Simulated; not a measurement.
A structure of MgSe 15R (hchhh) (a stacking that need not occur in nature) off equilibrium:

```yaml
crystal:
  lattice:
    - [4.23942, 0.00000, 0.00000]
    - [-2.11971, 3.67144, 0.00000]
    - [0.00000, 0.00000, 51.92204]
  atoms:
    - { symbol: Mg, position: [0.00000, 0.00000, 0.00000] }
    - { symbol: Se, position: [0.00000, 0.00000, 0.05000] }
    - { symbol: Mg, position: [0.66667, 0.33333, 0.06667] }
    - { symbol: Se, position: [0.66667, 0.33333, 0.11667] }
    - { symbol: Mg, position: [0.33333, 0.66667, 0.13333] }
    - { symbol: Se, position: [0.33333, 0.66667, 0.18333] }
    - { symbol: Mg, position: [0.66667, 0.33333, 0.20000] }
    - { symbol: Se, position: [0.66667, 0.33333, 0.25000] }
    - { symbol: Mg, position: [0.33333, 0.66667, 0.26667] }
    - { symbol: Se, position: [0.33333, 0.66667, 0.31667] }
    - { symbol: Mg, position: [0.66667, 0.33333, 0.33333] }
    - { symbol: Se, position: [0.66667, 0.33333, 0.38333] }
    - { symbol: Mg, position: [0.33333, 0.66667, 0.40000] }
    - { symbol: Se, position: [0.33333, 0.66667, 0.45000] }
    - { symbol: Mg, position: [0.00000, 0.00000, 0.46667] }
    - { symbol: Se, position: [0.00000, 0.00000, 0.51667] }
    - { symbol: Mg, position: [0.33333, 0.66667, 0.53333] }
    - { symbol: Se, position: [0.33333, 0.66667, 0.58333] }
    - { symbol: Mg, position: [0.00000, 0.00000, 0.60000] }
    - { symbol: Se, position: [0.00000, 0.00000, 0.65000] }
    - { symbol: Mg, position: [0.33333, 0.66667, 0.66667] }
    - { symbol: Se, position: [0.33333, 0.66667, 0.71667] }
    - { symbol: Mg, position: [0.00000, 0.00000, 0.73333] }
    - { symbol: Se, position: [0.00000, 0.00000, 0.78333] }
    - { symbol: Mg, position: [0.66667, 0.33333, 0.80000] }
    - { symbol: Se, position: [0.66667, 0.33333, 0.85000] }
    - { symbol: Mg, position: [0.00000, 0.00000, 0.86667] }
    - { symbol: Se, position: [0.00000, 0.00000, 0.91667] }
    - { symbol: Mg, position: [0.66667, 0.33333, 0.93333] }
    - { symbol: Se, position: [0.66667, 0.33333, 0.98333] }
```

Computed with PBE (plane waves to 420 eV, PAW). No spin–orbit coupling. Its k-point mesh 9×9×1, Fermi–Dirac width 0.01 eV.

### Question
What forces act on the atoms (eV/Å, in the order given), and what is the pressure?

### Answer
```json
[
 {"atom": "Mg1", "Fx": "0.000", "Fy": "0.000", "Fz": "-0.036"},
 {"atom": "Se2", "Fx": "0.000", "Fy": "0.000", "Fz": "0.041"},
 {"atom": "Mg3", "Fx": "0.000", "Fy": "0.000", "Fz": "-0.062"},
 {"atom": "Se4", "Fx": "0.000", "Fy": "0.000", "Fz": "0.020"},
 {"atom": "Mg5", "Fx": "0.000", "Fy": "0.000", "Fz": "0.000"},
 {"atom": "Se6", "Fx": "0.000", "Fy": "0.000", "Fz": "0.037"},
 {"atom": "Mg7", "Fx": "0.000", "Fy": "0.000", "Fz": "-0.037"},
 {"atom": "Se8", "Fx": "0.000", "Fy": "0.000", "Fz": "0.036"},
 {"atom": "Mg9", "Fx": "0.000", "Fy": "0.000", "Fz": "-0.036"},
 {"atom": "Se10", "Fx": "0.000", "Fy": "0.000", "Fz": "0.036"},
 {"atom": "Mg11", "Fx": "0.000", "Fy": "0.000", "Fz": "-0.036"},
 {"atom": "Se12", "Fx": "0.000", "Fy": "0.000", "Fz": "0.041"},
 {"atom": "Mg13", "Fx": "0.000", "Fy": "0.000", "Fz": "-0.062"},
 {"atom": "Se14", "Fx": "0.000", "Fy": "0.000", "Fz": "0.020"},
 {"atom": "Mg15", "Fx": "0.000", "Fy": "0.000", "Fz": "0.000"},
 {"atom": "Se16", "Fx": "0.000", "Fy": "0.000", "Fz": "0.037"},
 {"atom": "Mg17", "Fx": "0.000", "Fy": "0.000", "Fz": "-0.037"},
 {"atom": "Se18", "Fx": "0.000", "Fy": "0.000", "Fz": "0.036"},
 {"atom": "Mg19", "Fx": "0.000", "Fy": "0.000", "Fz": "-0.036"},
 {"atom": "Se20", "Fx": "0.000", "Fy": "0.000", "Fz": "0.036"},
 {"atom": "Mg21", "Fx": "0.000", "Fy": "0.000", "Fz": "-0.036"},
 {"atom": "Se22", "Fx": "0.000", "Fy": "0.000", "Fz": "0.041"},
 {"atom": "Mg23", "Fx": "0.000", "Fy": "0.000", "Fz": "-0.062"},
 {"atom": "Se24", "Fx": "0.000", "Fy": "0.000", "Fz": "0.020"},
 {"atom": "Mg25", "Fx": "0.000", "Fy": "0.000", "Fz": "0.000"},
 {"atom": "Se26", "Fx": "0.000", "Fy": "0.000", "Fz": "0.037"},
 {"atom": "Mg27", "Fx": "0.000", "Fy": "0.000", "Fz": "-0.037"},
 {"atom": "Se28", "Fx": "0.000", "Fy": "0.000", "Fz": "0.036"},
 {"atom": "Mg29", "Fx": "0.000", "Fy": "0.000", "Fz": "-0.036"},
 {"atom": "Se30", "Fx": "0.000", "Fy": "0.000", "Fz": "0.036"}
]
```

Pressure: 0.00 GPa.
